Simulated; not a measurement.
Starting geometry of a relaxation of a model of amorphous In$_{9}$Ga$_{9}$Zn$_{9}$O$_{37}$Li$_{2}$, as a machine-learned potential (CHGNet) left it. It is a model cell: composition and starting density were chosen by hand, and all elements were melted together.

```
CELL_PARAMETERS angstrom
      9.35385     0.00000     0.00000
      0.00000     9.35385     0.00000
      0.00000     0.00000     9.35385
ATOMIC_POSITIONS crystal
  In 0.52120 0.15920 0.77899
  In 0.54457 0.90285 0.99691
  In 0.47337 0.70365 0.72704
  In 0.56425 0.38791 0.51143
  In 0.84138 0.61384 0.55143
  In 0.04023 0.40863 0.05266
  In 0.26235 0.96230 0.21931
  In 0.28660 0.15844 0.51573
  In 0.93703 0.24396 0.69282
  Ga 0.27964 0.37182 0.82370
  Ga 0.39890 0.34395 0.15432
  Ga 0.09518 0.62940 0.78983
  Ga 0.94881 0.97832 0.40159
  Ga 0.58615 0.56266 0.10384
  Ga 0.19655 0.79215 0.53048
  Ga 0.14283 0.45147 0.44508
  Ga 0.69913 0.82954 0.27197
  Ga 0.39939 0.64316 0.34801
  Zn 0.03315 0.68849 0.23001
  Zn 0.20066 0.99818 0.86091
  Zn 0.81538 0.38654 0.27695
  Zn 0.66886 0.99639 0.56658
  Zn 0.83615 0.68906 0.97530
  Zn 0.56347 0.11688 0.27943
  Zn 0.91435 0.04005 0.06173
  Zn 0.71334 0.27407 0.99860
  Zn 0.94212 0.90363 0.74635
  O  0.60385 0.65398 0.29864
  O  0.39345 0.75852 0.52487
  O  0.38321 0.55425 0.16190
  O  0.53980 0.39290 0.00590
  O  0.21996 0.74883 0.31439
  O  0.88138 0.03166 0.59194
  O  0.03799 0.47633 0.27735
  O  0.77371 0.86817 0.08083
  O  0.08396 0.60982 0.56127
  O  0.78965 0.52643 0.10253
  O  0.30654 0.89380 0.00544
  O  0.51831 0.15053 0.53578
  O  0.15131 0.97901 0.47079
  O  0.33382 0.17698 0.27734
  O  0.58760 0.32494 0.28573
  O  0.03463 0.98441 0.21888
  O  0.99459 0.06747 0.86732
  O  0.63186 0.57843 0.62881
  O  0.28519 0.15578 0.75232
  O  0.14901 0.82586 0.72869
  O  0.73513 0.27341 0.78352
  O  0.24661 0.31868 0.01949
  O  0.09670 0.27906 0.52992
  O  0.45284 0.37136 0.72071
  O  0.88393 0.76771 0.37768
  O  0.29311 0.58623 0.82373
  O  0.56211 0.12089 0.00124
  O  0.88428 0.24952 0.11420
  O  0.89124 0.69880 0.76778
  O  0.74046 0.00849 0.36049
  O  0.57121 0.92683 0.74512
  O  0.34404 0.46360 0.43786
  O  0.05718 0.64241 0.01341
  O  0.06539 0.41339 0.81028
  O  0.80938 0.39638 0.48918
  O  0.50414 0.91872 0.23175
  O  0.58131 0.68729 0.93810
  Li 0.27688 0.67534 0.01898
  Li 0.62025 0.45247 0.81025
```

These are PBE, scalar-relativistic without spin-orbit coupling (plane waves to 420 eV, PAW) values and carry that method's errors. Sampling: the zone centre alone; Fermi-Dirac width 0.02 eV; no spin polarisation. The cell may change its shape at fixed volume.

Cut-offs for bonds: In-In 3.12 Å, In-Ga 2.90 Å, In-Zn 2.90 Å, In-O 2.78 Å, In-Li 2.99 Å, Ga-Ga 2.68 Å, Ga-Zn 2.68 Å, Ga-O 2.40 Å, Ga-Li 2.77 Å, Zn-Zn 2.68 Å, Zn-O 2.40 Å, Zn-Li 2.77 Å, O-O 1.58 Å, O-Li 2.33 Å, Li-Li 2.86 Å. Two cations that share two anions don't count as bonded, nor two that share one unless they lie closer than In-In 3.04 Å, In-Ga 2.82 Å, In-Zn 2.82 Å, In-Li 2.91 Å, Ga-Ga 2.61 Å, Ga-Zn 2.61 Å, Ga-Li 2.70 Å, Zn-Zn 2.61 Å, Zn-Li 2.70 Å, Li-Li 2.78 Å.

Q: What does the relaxation do?

A: The energy falls by 11 meV/atom in 13 steps, and the largest force component goes from 0.28 to 0.028 eV/Å. The calculation finished and met its thresholds. Stress components of up to 0.8 GPa stay. Mean coordination at one set of cut-offs (metal atoms count anions alone where O, N, F or Cl are present): In 5.67 to 5.56, Ga 5.00 to 5.00, Zn 4.11 to 4.22, O 3.81 to 3.81, Li 4.00 to 4.00.

Q: Which 6 atoms move most, and how (Å, apart from the cell's own change and a common shift)?

A: 
```csv
atom,dx,dy,dz
In9,0.11,-0.18,0.19
O62,-0.13,0.14,-0.13
Zn24,-0.03,0.06,0.19
Zn23,0.09,0.10,0.10
Zn21,-0.10,0.08,-0.07
O54,-0.09,0.00,-0.11
```
